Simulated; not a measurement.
diamond-type Sn, (001) cell, strained to Ge (held in plane at the lattice of Ge): strain -13.39 and -13.39 % in plane, +19.23 % along the normal after relaxing.

```xyz
4
Lattice="4.0777 0.0000 0.0000 0.0000 4.0777 0.0000 0.0000 0.0000 7.9387" Properties=species:S:1:pos:R:3 pbc="T T T"
Sn     0.0000     0.0000     0.0000
Sn     2.0388     0.0000     1.9847
Sn     2.0388     2.0388     3.9694
Sn     0.0000     2.0388     5.9541
```

Methods: PBE (plane waves to 420 eV, PAW); HSE06 (plane waves to 420 eV, PAW). Geometries and values that name no level are of the first. Scalar-relativistic, without spin–orbit coupling. Its k-point mesh 8×8×4, Fermi–Dirac width 0.01 eV. HSE06 ran on meshes of its own (5×5×3); its edges and gaps are taken over the mesh and over extra points off it, mostly where PBE has its edges.

All levels ran on one geometry.

```
level   mesh                          gap (eV)  valence edge over the mean potential (eV)  conduction edge (eV)
-----  -----  --------------------------------  -----------------------------------------  --------------------
PBE    8×8×4  closed, bands overlapping by 1.1                                          –                     –
HSE06  5×5×3                               ___                                          –                     –
```

### Question
Fill in the missing entries.

### Answer

- HSE06, gap (eV): closed, bands overlapping by 1.0
